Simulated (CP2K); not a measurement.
Several settings converged on Sc (P-3m1, 2 atoms in the cell)

```
CELL_PARAMETERS angstrom
      3.31993     0.00000     0.00000
     -1.65996     2.87514     0.00000
      0.00000     0.00000     5.28581
ATOMIC_POSITIONS crystal
  Sc 0.33333 0.66667 0.25946
  Sc 0.66667 0.33333 0.75000
```

Base method: PBE, GPW, DZVP-MOLOPT-PBE-GTH basis, GTH-PBE potentials (POTENTIAL_UZH) (CP2K 2026.2).

Base settings: CUTOFF = 600 Ry; REL_CUTOFF = 60 Ry; SMEAR/METHOD = FERMI_DIRAC; ELECTRONIC_TEMPERATURE = 1160.45 K; KPOINTS/SCHEME = MONKHORST-PACK 5 5 3; XC_FUNCTIONAL = PBE; Sc/BASIS_SET = DZVP-MOLOPT-PBE-GTH-q11; Sc/POTENTIAL = GTH-PBE-q11; METHOD = GPW; EPS_DEFAULT = 1e-10.

**The k-point mesh**

Moved along: GAMMA_CENTERED.

Only quantities that move along the ladder and can be compared are tabulated.

| KPOINTS/SCHEME | free energy less the last step's (meV/atom) | pressure (GPa) | largest difference of a force vector from the last step's (eV/Å) |
|---|---|---|---|
| MONKHORST-PACK 2 2 1 | -333.79 | -8.32 | 0.031 |
| MONKHORST-PACK 3 3 2 | 72.73 | -1.32 | 0.009 |
| MONKHORST-PACK 5 5 3 | 10.42 | -0.64 | 0.001 |
| MONKHORST-PACK 6 6 4 | -1.71 | -1.00 | 0.003 |
| MONKHORST-PACK 9 9 5 | -0.27 | -0.92 | 0.000 |
| MONKHORST-PACK 11 11 6 | 0.00 | -0.92 | 0.000 |

Coarsest KPOINTS/SCHEME that holds the pressure within 0.5 GPa of the last step, with all finer ones: MONKHORST-PACK 3 3 2; the step before is off by 7.4 GPa.

Coarsest KPOINTS/SCHEME that holds the free energy within 5 meV/atom of the last step, with all finer ones: MONKHORST-PACK 6 6 4; the step before is off by 10 meV/atom.

Coarsest KPOINTS/SCHEME that holds the forces within 0.005 eV/Å of the last step, with all finer ones: MONKHORST-PACK 5 5 3; the step before is off by 0.009 eV/Å.

**The k-point mesh at a smearing width of 0.02 eV**

In this ladder: ELECTRONIC_TEMPERATURE = 232.09 K. Moved along: GAMMA_CENTERED.

Only quantities that move along the ladder and can be compared are tabulated.

```tsv
KPOINTS/SCHEME	free energy less the last step's (meV/atom)	pressure (GPa)	largest difference of a force vector from the last step's (eV/Å)
MONKHORST-PACK 4 4 2	-10.37	-0.74	0.019
MONKHORST-PACK 5 5 3	22.87	-0.57	0.028
MONKHORST-PACK 6 6 3	7.20	-1.30	0.012
MONKHORST-PACK 9 9 5	0.48	-1.08	0.003
MONKHORST-PACK 12 12 7	0.00	-1.13	0.000
```

Coarsest KPOINTS/SCHEME that holds the pressure within 0.5 GPa of the last step, with all finer ones: MONKHORST-PACK 6 6 3; the step before is off by 0.56 GPa.

Coarsest KPOINTS/SCHEME that holds the forces within 0.01 eV/Å of the last step, with all finer ones: MONKHORST-PACK 9 9 5; the step before is off by 0.012 eV/Å.

Coarsest KPOINTS/SCHEME that holds the free energy within 1 meV/atom of the last step, with all finer ones: MONKHORST-PACK 9 9 5; the step before is off by 7.2 meV/atom.

**The k-point mesh at a smearing width of 0.3 eV**

In this ladder: ELECTRONIC_TEMPERATURE = 3481.36 K. Moved along: GAMMA_CENTERED.

Only quantities that move along the ladder and can be compared are tabulated.

```csv
KPOINTS/SCHEME,free energy less the last step's (meV/atom)
MONKHORST-PACK 4 4 2,1.99
MONKHORST-PACK 5 5 3,0.54
MONKHORST-PACK 6 6 3,0.21
MONKHORST-PACK 9 9 5,-0.01
MONKHORST-PACK 12 12 7,0.00
```

Coarsest KPOINTS/SCHEME that holds the free energy within 0.5 meV/atom of the last step, with all finer ones: MONKHORST-PACK 6 6 3; the step before is off by 0.54 meV/atom.

On the base run: the starting cell has typed, rounded lattice constants, without a prior relaxation at this level. Its lattice was rescaled by up to half a per cent. One atom was moved a little off its site on purpose. Values carry the incompleteness of an atom-centred basis. Without a gap this mesh is coarse (it stands for a supercell whose shortest vector is 16 Å).
